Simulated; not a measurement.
System: antiferromagnetic (type II) rock-salt FeO. Method: revPBE (PAW).

Settings: plane-wave cutoff 520 eV, 14×14×14 k mesh, Fermi–Dirac smearing 0.01 eV, spin-polarised with opposed moments, scalar-relativistic PAW data made under PBE.

Response to compression and expansion:

Shape and atoms are relaxed at each volume.

```tsv
V (Å³/atom)	P (GPa)	c (Å)	a (Å)
9.552	7.05	8.205	2.840
9.751	3.35	8.217	2.867
9.950	0.00	8.230	2.894
10.149	-3.04	8.245	2.920
10.348	-5.79	8.261	2.946
```

Note: the gap of the solid is closed in this run; this level leaves the solid without a gap, although one is measured; the bulk modulus comes from volumes at which shape and atoms were relaxed.
